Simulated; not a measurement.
The reference is ZnGeP₂ in the chalcopyrite structure (space group I-42d, No. 122; a = 5.4242 Å, c = 10.7095 Å). Axes: x, y, z lie along a, b, c of the conventional cell.

Computed with PBEsol (PAW; 420 eV plane waves; no spin-orbit coupling).

Before the change:

| Property | Result |
|---|---|
| Smallest direct gap | 1.24 eV |
| Valence-band top at Γ | 0.00, -0.07, -0.07 eV |

One thing is altered: a pure shear with ε_yz = ε_zy = -0.0118; the atoms relax in the strained cell.

Problem. How does this affect the stress?

Solution. The stress (xx, yy, zz, yz, xz, xy; compression positive) is (0.00, 0.03, 0.03, 1.56, 0.00, 0.00) GPa.

Problem. How does this affect the smallest direct gap?

Solution. The smallest direct gap falls by 0.07 eV (1.24 eV → 1.17 eV).

Problem. How does this affect the valence-band top at Γ?

Solution. The valence-band top at Γ (three highest levels, from the VBM) changes from 0.00, -0.07, -0.07 eV to 0.00, -0.15, -0.21 eV.

No phonon test of stability was made.
